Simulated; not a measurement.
The reference is BN in the zinc blende structure (space group F-43m, No. 216; a = 3.625 Å). Axes: x, y, z lie along the cube axes.

Computed with PBE (PAW, without spin-orbit coupling).

Base values:

| Property | Result |
|---|---|
| Shortest interatomic distance | 1.570 Å |
| Valence-band top at Γ | 0.00, 0.00, 0.00 eV |

The change: compressive biaxial strain of 1.00 % in the plane normal to [001], as in epitaxy on a mismatched substrate; the out-of-plane cell vector and the atoms relax.

Task: How does this affect the shortest interatomic distance and valence-band top at Γ?

Result: The shortest interatomic distance drops by 0.0082 Å (1.570 Å → 1.561 Å); the valence-band top at Γ (three highest levels, from the VBM) goes from 0.00, 0.00, 0.00 eV to 0.00, 0.00, -0.15 eV.

The levels and masses belong to the bands next to the band gap. Stability against distortions was not tested.
